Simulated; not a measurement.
The starting structures come from a database of crystals and need not be the phases stable at ambient conditions.

 Where the default PAW files enter, the runs use the earlier of the program's two default sets.

Consider the following.

```
CELL_PARAMETERS angstrom
      4.59020     0.00000     0.00000
     -2.29510     3.97523     0.00000
      0.00000     0.00000     7.43781
ATOMIC_POSITIONS crystal
  Mg 0.33333 0.66667 0.99599
  Mg 0.66667 0.33333 0.49599
  Te 0.33333 0.66667 0.37401
  Te 0.66667 0.33333 0.87401
```

Space group of this cell: P6_3mc, wurtzite. The cell is taken as given; by PBEsol its mean pressure is -0.6 GPa.

These are PBEsol (plane waves, PAW) values and carry that method's errors.

The current runs along the normal of the first two printed vectors; no spin-orbit coupling. Scaled by the factor s: both lengths across the current (ions clamped). Meshes 12×12×4 and 12×12 across the current in all rows.

| s | mean pressure (GPa) | band gap (eV) |
|---|---|---|
| 0.98 | 0.9 | ? |
| 1.00 | -0.6 | 2.30 |
| 1.02 | -1.8 | 2.10 |

Task: Take the slope of the band gap against ln s from the two given rows, extrapolate to s = 0.98, and say what the run there gives.

Result: Slope = (2.10 − 2.30) / ln 1.02 = -10.1 eV. The line gives 2.30 + (-10.1) × ln 0.98 = 2.50 eV. The run gives 2.49 eV, about 0.01 eV under the line, so the gap is close to linear in ln s over this range.
